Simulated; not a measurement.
**Na2S: energy against strain**

Na2S (antifluorite, Fm-3m, 22.900 Å³/atom at rest, cube axes along x, y and z) under a strain ε along a cube axis (axis z), the other axes held. PBEsol in a plane-wave DFT program (PAW, default set), 420 eV, 9×9×9 Γ-centred mesh, Fermi-Dirac smearing 0.05 eV; ions are relaxed within the symmetry of each cell.

Here s stands for strain and y for E less E0.

| strain (%) | E less E0 (meV/atom) |
|---|---|
| -1.50 | 0.91 |
| -1.00 | 0.41 |
| -0.50 | 0.10 |
| 0.00 | 0.00 |
| 0.50 | 0.10 |
| 1.00 | 0.39 |
| 1.50 | 0.87 |
| 3.00 | ? |

Problem. Fit y against s with a parabola, and predict the withheld value at s = 3.00.

Solution. Least squares gives y = 0.002 - 0.0114·s + 0.3952·s². Residuals (row less fit): 0.002, 0.001, -0.006, -0.002, 0.005, 0.004, -0.004; standard error 0.005 (degrees of freedom: 4). Twice the quadratic coefficient over the volume, 2 × 0.3952 meV × 10⁴ × 0.1602 / 22.900 Å³, is the elastic constant C11 = 55 ± 0.3 GPa. At the withheld row, y = 0.002 - 0.0114 × 3.0 + 0.3952 × 3.0² = 3.525 meV/atom. The calculation gives 3.46 meV/atom, 0.065 meV/atom below the prediction (1.9 % of the range of y in the table). The row lies outside the fitted rows, so this is an extrapolation. The fitted rows scatter only by rounding.

One order more, fitted to all 13 runs of the series, follows each within 0.01, so the miss is the next term of a smooth law. Rows are the converged runs of the series near zero and its far end; series whose fitted rows scatter by over a few per cent of the range, as at a crossing or softening among them, aren't shown in this form. Most that stay on the fit to the last digits aren't either.
